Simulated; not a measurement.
Consider Be vacancy in BeSe (F-43m), charge state -2. Calculation: PBE, PAW (plane waves to 420 eV).

Settings: 64 host sites, the relaxed PBE lattice, the Γ point alone, smearing 0.01 eV, spin-restricted, no image-charge correction. Energies are static. The charge state is imposed; whether it is stable for some Fermi level was not computed. Forms of the defect that were not tried may lie lower.

Barriers: single points on a 2×2×2 k-point mesh shifted by half a step at the bands' geometries.

Relaxed starting cell (atoms counted from 1):

```xyz
63
Lattice="10.3555 0.0000 0.0000 0.0000 10.3555 0.0000 0.0000 0.0000 10.3555" Properties=species:S:1:pos:R:3 pbc="T T T"
Be    -0.0011    -0.0018     5.1826
Be    -0.0012     5.1762     0.0050
Be    -0.0009     5.1761     5.1826
Be     5.1770    -0.0023     0.0050
Be     5.1772    -0.0016     5.1825
Be     5.1773     5.1761     0.0051
Be     5.1769     5.1758     5.1827
Se     1.2900     1.2892     3.8789
Se     1.2987     1.2986     9.0605
Se     1.2945     6.4601     3.8984
Se     1.2898     6.4798     9.0692
Se     6.4614     1.2935     3.8982
Se     6.4806     1.2885     9.0694
Se     6.4729     6.4718     3.8866
Se     6.4615     6.4602     9.0651
Be    -0.0603     2.5592     2.5660
Be     0.0578     2.5590     7.7989
Be     0.0603     7.7938     2.5652
Be    -0.0607     7.7931     7.7986
Be     5.1733     2.5789     2.5861
Be     5.1814     2.5786     7.7794
Be     5.1818     7.7731     2.5854
Be     5.1733     7.7725     7.7792
Se     1.2903     3.8724     1.2958
Se     1.2945     3.8917     6.4670
Se     1.2991     9.0543     1.3042
Se     1.2902     9.0631     6.4864
Se     6.4614     3.8918     1.3001
Se     6.4731     3.8798     6.4786
Se     6.4813     9.0631     1.2957
Se     6.4612     9.0583     6.4666
Be     2.5603    -0.0610     2.5658
Be     2.5598     0.0585     7.7997
Be     2.5803     5.1719     2.5860
Be     2.5797     5.1801     7.7795
Be     7.7951     0.0587     2.5651
Be     7.7943    -0.0629     7.8001
Be     7.7741     5.1804     2.5856
Be     7.7738     5.1716     7.7796
Se     3.8734     1.2890     1.2958
Se     3.8929     1.2937     6.4666
Se     3.8925     6.4603     1.3003
Se     3.8810     6.4720     6.4787
Se     9.0557     1.2980     1.3040
Se     9.0636     1.2888     6.4865
Se     9.0641     6.4802     1.2959
Se     9.0594     6.4601     6.4668
Be     2.5607     2.5592    -0.0548
Be     2.5801     2.5793     5.1782
Be     2.5602     7.7927     0.0639
Be     2.5805     7.7729     5.1867
Be     7.7931     2.5588     0.0644
Be     7.7737     2.5791     5.1866
Be     7.7936     7.7929    -0.0547
Be     7.7737     7.7728     5.1782
Se     3.8810     3.8797     3.8864
Se     3.8930     3.8919     9.0649
Se     3.8930     9.0585     3.8984
Se     3.8732     9.0628     9.0693
Se     9.0594     3.8917     3.8982
Se     9.0635     3.8719     9.0694
Se     9.0643     9.0631     3.8785
Se     9.0556     9.0537     9.0611
```
Cell charge -2.

End state 1 differs by these moves (Å; atoms that move under 0.08 Å are left out):

```csv
atom,element,Δx,Δy,Δz
18,Be,0.00,2.53,-2.53
33,Be,0.02,-0.07,-0.03
34,Be,-0.02,0.03,0.07
36,Be,0.00,-0.09,0.09
54,Be,0.00,-0.09,0.09
```

Give the forward and backward barriers to end state 1 at the level PBE, PAW.

forward 1.57 eV, backward 1.57 eV; at the saddle point atom 18 has neighbours Se at 2.10, 2 Se at 2.57, 2 Se at 2.59 Å. The saddle point's order was not checked, and it lies on a symmetry element of the cell, where a band can be held.
